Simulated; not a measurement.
The starting structures come from a database of crystals and need not be the phases stable at ambient conditions.

Consider the following.

```
GaAs
1.0
    3.99359     0.00000     0.00000
    0.00000     6.58611     0.00000
    1.99680     0.00000     3.45855
Ga As
2 2
Cartesian
  1.99679   0.00013   1.15285
  3.99359   3.29319   2.30570
  1.99679   4.12277   1.15285
  3.99359   0.82972   2.30570
```

Space group of this cell: P6_3mc, wurtzite. The cell is taken as given.

All values below come from r2SCAN (plane waves, PAW).

The current runs along the normal of the first two printed vectors; no spin-orbit coupling. Scaled by the factor s: all lengths (ions clamped). The meshes follow the cell: 10×6×10 and 8×6 across at s = 0.98, 10×6×10 and 8×6 across at s = 1.00, 8×6×8 and 8×6 across at s = 1.02.

| s | mean pressure (GPa) | band gap (eV) |
|---|---|---|
| 0.98 | 5.0 | 1.24 |
| 1.00 | 0.0 | 0.97 |
| 1.02 | -3.7 | ? |

Question: Take the slope of the band gap against ln s from the two given rows, extrapolate to s = 1.02, and say what the run there gives.

Answer: Slope = (1.24 − 0.97) / ln 0.98 = -13.4 eV. The line gives 0.97 + (-13.4) × ln 1.02 = 0.71 eV. The run gives 0.50 eV, 0.21 eV under the line, 78 % of the predicted step.
